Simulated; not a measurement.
## P, point defects

Consider a 24-atom supercell of P in the black-P type structure (space group Cmce, No. 64; a = 3.350 Å, b = 9.898 Å, c = 3.827 Å; layered, stacked along the Cartesian y axis) at its relaxed geometry.

One neutral defect a cell, atoms relaxed at fixed cell.

The values are results of an electronic-structure code, PBEsol-D3(BJ), PAW, cutoff 420 eV, scalar-relativistic without spin-orbit coupling, not measurements.

```tsv
case	largest displacement of a host atom from its site in the perfect cell	pressure
perfect supercell	–	0.0 GPa
P interstitial (started 2.02 Å from the nearest host atom)	1.62 Å	1.3 GPa
Li interstitial (started 1.80 Å from the nearest host atom), symmetric start	0.57 Å	2.6 GPa
Cu on a P site	0.17 Å	-1.1 GPa
H interstitial (started 2.02 Å from the nearest host atom), symmetric start	0.20 Å	0.4 GPa
```

In so small a cell the defect repeats every few ångströms: this is an ordered compound, not a dilute defect. Defects with a symmetric start kept the site's symmetry and may sit on a saddle; the others started slightly shaken. All final runs are without spin polarisation.
